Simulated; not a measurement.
Take CdS in the zinc blende structure (space group F-43m, No. 216) as the base.

```yaml
crystal:
  lattice:
    - [0.00000, 2.87831, 2.87831]
    - [2.87831, 0.00000, 2.87831]
    - [2.87831, 2.87831, 0.00000]
  atoms:
    - { symbol: Cd, position: [0.00000, 0.00000, 0.00000] }
    - { symbol: S, position: [0.25000, 0.25000, 0.25000] }
```

Cartesian axes are those of the cell as printed.

Level of theory: LDA (PAW; 420 eV plane waves; no spin-orbit coupling).

Before the change:

The electron mass is 0.105 mₑ (at Γ) and the pressure is 0.0 kbar.

It is then changed as follows: uniaxial strain ε_zz = −0.50 %, all other strain components held at zero; the atoms relax in the strained cell.

### Question
What does the calculation give for the electron mass after the change?

### Answer
The electron mass hardly changes: from 0.105 mₑ in all directions to 0.105 mₑ along z and 0.106 mₑ along x and y (still at Γ).

### Question
What does the calculation give for the pressure after the change?

### Answer
The pressure (mean of the normal stresses, compression positive) goes from zero to 3.4 kbar.

The levels and masses belong to the bands next to the band gap. Masses are band curvatures over ±0.01 Å⁻¹ around the edge. Stability against distortions was not tested.
